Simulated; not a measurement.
**CoSn: strain tensor (xx, yy, zz, yz, xz, xy) = (−1.00, +0.76, −0.94, +1.36, −0.20, +1.76) %**

Consider CoSn (space group P6/mmm, No. 191; a = 5.294 Å, c = 4.235 Å; non-magnetic). Axes: x lies along a and z along c of the hexagonal cell.

It is then changed as follows: the symmetric strain tensor [-0.0100 0.0175 -0.0020; 0.0175 0.0076 0.0135; -0.0020 0.0135 -0.0094]; the atoms relax in the strained cell.

Calculations: plane-wave PAW DFT at the PBE level (unnamed code 420 eV), no spin-orbit coupling. Γ-centred 10×10×11 mesh, Fermi–Dirac width 0.05 eV.

* **Space group**: P-1 (No. 2) (base P6/mmm (No. 191))
* **Shortest interatomic distance**: 2.564 Å (base 2.612 Å)
* **Energy relative to the base (free energy F)**: +9.7 meV/atom
* **Pressure (mean of the normal stresses, compression positive)**: 1.8 GPa (base 0.0 GPa)
* **Band gap**: zero (base zero)
* **Stress (xx, yy, zz, yz, xz, xy; compression positive)**: (2.4, 0.1, 2.9, -2.0, 0.3, -2.2) GPa (rough)

Final structure:

```xyz
6
Lattice="5.2411 0.0929 -0.0106 -2.5401 4.5731 0.0674 -0.0085 0.0574 4.1956" Properties=species:S:1:pos:R:3 pbc="T T T"
Co     2.6205     0.0465    -0.0053
Co     1.3505     2.3330     0.0284
Co    -1.2700     2.2866     0.0337
Sn     0.0000     0.0000     0.0000
Sn     0.0314     3.1169     2.1392
Sn     2.6611     1.6065     2.1133
```

Without a gap, meshes like the base's 10×10×11 leave anisotropic stresses uncertain by several tenths of a GPa, and small strain energies with them. No phonon test of stability was made. Seeded moments were not kept for the base. All final runs are without spin polarisation.
